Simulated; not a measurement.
BeSe (F-43m), r2SCAN with spin-orbit coupling, rigid bands: N_v = 2.34e19 cm⁻³ at 300 K and a hole conductivity mass of 0.587 mₑ.

### Question
For 1e17 holes per cm³ at 300 K, place the Fermi level, estimate the Seebeck coefficient of a parabolic band with constant τ, and give mobility and conductivity for τ = 50 fs.

### Answer
The level lies k_BT ln(N_v/p) = 0.141 eV above the valence-band maximum. S ≈ +(k_B/e)[ln(N_v/p) + 5/2] = 686 μV/K, against 688 μV/K from the full bands (mean over directions). μ = eτ/m = 150 cm²/(V·s) and σ = peμ = 2.40 S/cm. τ is assumed, not computed.

Band transport and this doping are assumed; polarons and phonon drag are left out.
